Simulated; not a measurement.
The starting structures come from a database of crystals and need not be the phases stable at ambient conditions.

 Where the default PAW files enter, the runs use the earlier of the program's two default sets.

Crystal: B (R-3m, not sure to be the ambient phase, 12 atoms a cell, 7.2 Å³ an atom); planes in its conventional cell.

Computed with r2SCAN (plane waves, PAW).

The gap is the functional's own, uncorrected, and κ follows it; spin-orbit coupling is left out. κ is the slowest decay along the plane's normal among the sampled wavevectors in the plane (meshes of 12×12 for (001), 8×8 for (101) and 6×4 for (110)), so differences of about 0.01 1/Å between planes can come from the mesh. Mid-gap values are interpolated between the computed energies.

```
plane  area of the cell (Å²)  mid-gap κ (1/Å)  largest κ in the gap (1/Å)
-----  ---------------------  ---------------  --------------------------
(001)                   20.8             0.24                        0.27
(101)                   21.6       (withheld)                  (withheld)
(110)                   35.4       (withheld)                  (withheld)
```

The slowest decay depends on the direction. Supply the withheld values.


- (101), mid-gap κ (1/Å): 0.19
- (101), largest κ in the gap (1/Å): 0.21
- (110), mid-gap κ (1/Å): 0.18
- (110), largest κ in the gap (1/Å): 0.20
